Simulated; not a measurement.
Unnamed-code run on NiSi2 (I4mm, 3 atoms in the cell): self-consistent single point.

Method: PBE (plane waves, PAW; the unnamed code).

The change in words: lattice scaled by 0.98; basis.ecutrho_ratio: default → 16. Reference geometry:
```
CELL_PARAMETERS angstrom
      0.00000     2.69688     2.69688
      2.69688     0.00000     2.69688
      2.69688     2.69688     0.00000
ATOMIC_POSITIONS crystal
  Si 0.25000 0.25000 0.25000
  Si 0.75000 0.75000 0.75000
  Ni 0.00927 0.00927 0.99073
```

Reference input (self-consistent single point, DFT, PBE, plane waves, default PAW files): basis.ecutwfc = 420 eV; kpoints.mp_grid.grid = 11 11 11; hamiltonian.xc = pbe; hamiltonian.pseudopotentials = {kind: paw} (the program's default PAW files); scf.occupations.method = gaussian; scf.occupations.width = 0.1 eV. This run's input differs from it in these lines:

Unnamed-code input:
```diff
@@ -3,5 +3,5 @@
   lattice:
-    - [0.000000, 2.696885, 2.696885]
-    - [2.696885, 0.000000, 2.696885]
-    - [2.696885, 2.696885, 0.000000]
+    - [0.000000, 2.642947, 2.642947]
+    - [2.642947, 0.000000, 2.642947]
+    - [2.642947, 2.642947, 0.000000]
   atoms:
@@ -12,2 +12,3 @@
   ecutwfc: 420.0
+  ecutrho_ratio: 16
 kpoints:
```

Log, with long lists cut:

```
SCF iter   1: F=—  HF=-7112.235266 eV  |F-HF|=—  |Δ(HF+E_count)|=         —  Δρ=1.17e-2  dr2=3.52e-2  ethr=1.77e-3  ⟨swp⟩=5.0  Hψ=10939  notcnv=0
all-band conjugate gradients solve this SCF's bands
preconditioner: auto → Kerker (q_TF=auto, 2.573 Å⁻¹)
SCF iter   2: F=—  HF=-7112.232302 eV  |F-HF|=—  |Δ(HF+E_count)|=   2.96e-3  Δρ=3.45e-3  dr2=4.14e-3  ethr=1.35e-4  ⟨swp⟩=1.8  Hψ=3313  notcnv=0
SCF iter   3: F=—  HF=-7112.231873 eV  |F-HF|=—  |Δ(HF+E_count)|=   4.30e-4  Δρ=1.09e-3  dr2=5.12e-4  ethr=1.59e-5  ⟨swp⟩=1.0  Hψ=2135  notcnv=0
SCF iter   4: F=—  HF=-7112.231889 eV  |F-HF|=—  |Δ(HF+E_count)|=   1.63e-5  Δρ=3.88e-4  dr2=5.41e-5  ethr=1.97e-6  ⟨swp⟩=2.5  Hψ=3285  notcnv=0
SCF iter   5: F=—  HF=-7112.231909 eV  |F-HF|=—  |Δ(HF+E_count)|=   2.05e-5  Δρ=1.12e-4  dr2=6.34e-6  ethr=2.08e-7  ⟨swp⟩=2.1  Hψ=2659  notcnv=0
SCF iter   6: F=—  HF=-7112.231913 eV  |F-HF|=—  |Δ(HF+E_count)|=   3.26e-6  Δρ=3.29e-5  dr2=5.80e-7  ethr=2.44e-8  ⟨swp⟩=2.2  Hψ=2894  notcnv=0
SCF iter   7: F=-7112.231913 eV  HF=-7112.231913 eV  |F-HF|=3.15e-8  |Δ(HF+E_count)|=   7.62e-8  Δρ=1.11e-5  dr2=4.28e-8  ethr=3.85e-10  ⟨swp⟩=5.6  Hψ=9640  notcnv=0
SCF 1 converged in 7 iterations: F = -7112.231913 eV  dr2 = 4.28e-8
Free energy (F): -7112.231913 eV
Internal energy: -7112.226546 eV  (E = F + TS)
E sigma→0 (E₀):  -7112.229229 eV
Entropy (-TS):   -0.005367 eV (-1.789 meV/atom)
Fermi energy:    14.609022 eV
--- Forces (eV/Å), atoms counted from 1 ---
  atom   1  Si    -0.00000000    -0.00000000     0.32250926
  atom   2  Si     0.00000000     0.00000000     0.32250926
  atom   3  Ni    -0.00000000    -0.00000000    -0.64504077
--- Stress (GPa, compression-positive) ---
       16.196519       0.000000       0.000000
        0.000000      16.196519       0.000000
        0.000000       0.000000      15.970399
  P = ⅓ Tr σ = 16.1211 GPa (161.211 kbar)
  The stress holds the Pulay correction. Without it, at fixed plane waves, as pw.x and ABINIT print it: P = 16.0611 GPa
```

The run converged in 7 iterations. Against the reference run the free energy rises by 48.3 meV/atom, the pressure goes from 4.59 to 16.12 GPa and the largest force goes from 0.520 to 0.645 eV/Å.

The starting cell has typed, rounded lattice constants, without a prior relaxation at this level. Its lattice was rescaled by up to half a per cent. One atom was moved a little off its site on purpose. For this run, on top of that: lattice scaled by 0.98. Spin polarisation is off. The unnamed code's pressure includes its estimate of the finite-basis (Pulay) stress.
